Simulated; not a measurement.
Surface energy of the (100) surface of rock-salt NbC in its 1x1 cell (cut with top plane C + Nb, bottom plane C + Nb), outermost plane spacing 2.24 Å in the ideal cut, worked from total energies, which count from the potentials' own zero.

All values below come from PBE (plane waves to 420 eV, PAW).

Set-up: 20 atoms, C10Nb10, 20.2 Å thick at the start; mesh 12x12x1; 0.1 eV smearing; dipole correction on; all atoms relaxed; start symmetry kept, larger cells not searched; no spin, no spin-orbit, no U.

```json
[
 {"quantity": "slab, C10Nb10", "value": "-48041.3746 eV"},
 {"quantity": "bulk cell, CNb, on the slab's in-plane mesh", "value": "-4804.3137 eV"},
 {"quantity": "area of one face", "value": "10.059 Å²"}
]
```

**Question.** What surface energy follows, as the mean over the slab's two faces?

**Answer.** the slab holds N = 10 bulk cells, so E(slab) − N·E(bulk) = 1.763 eV. Divided by 2A = 20.12 Å² this is 87.6 meV/Å², and with 1 eV/Å² = 16.02 J/m², γ = 1.40 J/m².
